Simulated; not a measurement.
A computed series for SiC: response to strain

Consider SiC in the wurtzite structure (space group P6_3mc, No. 186; a = 3.076 Å, c = 5.048 Å). Axes: x lies along a and z along c of the hexagonal cell.

Strains are applied to the cell and any free atomic positions relax; under biaxial strain the out-of-plane vector relaxes too.

Computed with PBEsol, without spin-orbit coupling.

```tsv
variant	gap character	volume per atom	width of the top valence band	band gap	smallest direct gap
base	indirect, Γ → K	10.34 Å³	3.93 eV	2.12 eV	3.86 eV
biaxial strain −4.09 %, plane normal [001], relaxed out of plane	indirect, Γ → K	…	…	…	…
biaxial strain −2.58 %, plane normal [001], relaxed out of plane	indirect, Γ → K	9.87 Å³	4.26 eV	1.76 eV	4.19 eV
isotropic strain +1.12 %	indirect, Γ → K	10.69 Å³	3.83 eV	2.18 eV	3.79 eV
tensor shear ε_yz = +3.48 %	indirect, Γ → C₂	10.33 Å³	–	1.93 eV	3.85 eV
```

Problem. Some entries are withheld; estimate them.

Solution. 
- biaxial strain −4.09 %, plane normal [001], relaxed out of plane, volume per atom: 9.60 Å³
- biaxial strain −4.09 %, plane normal [001], relaxed out of plane, width of the top valence band: 4.49 eV
- biaxial strain −4.09 %, plane normal [001], relaxed out of plane, band gap: 1.50 eV
- biaxial strain −4.09 %, plane normal [001], relaxed out of plane, smallest direct gap: 4.37 eV

No phonon test of stability was made. Labels are those of the standard path for the cell's own space group.
